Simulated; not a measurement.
## Lattice constant a of SrSnO3 (I4/mcm, No. 140, 10 atoms in the cell; start mp-12867; another space group than a measured phase of this formula) at several levels of theory

No measured value is used here.

```json
[
 {"level (code)": "LDA", "value (Å)": "5.601"},
 {"level (code)": "PBE", "value (Å)": "5.734"},
 {"level (code)": "PBEsol", "value (Å)": "5.661"},
 {"level (code)": "PBE-D3(BJ)", "value (Å)": "5.692"},
 {"level (code)": "PBE-D4", "value (Å)": "5.695"}
]
```

LDA, PBE, PBEsol, PBE-D3(BJ), PBE-D4: the relaxation could not lower the start's symmetry, so the cell can be a saddle point above a distorted one. The program's density-functional and Hartree–Fock values are scalar-relativistic unless marked +SOC, with PAW data made under PBE.

A start named mp-… is a Materials Project structure, which need not be a measured phase.

The program is a quantum-chemistry and plane-wave code.
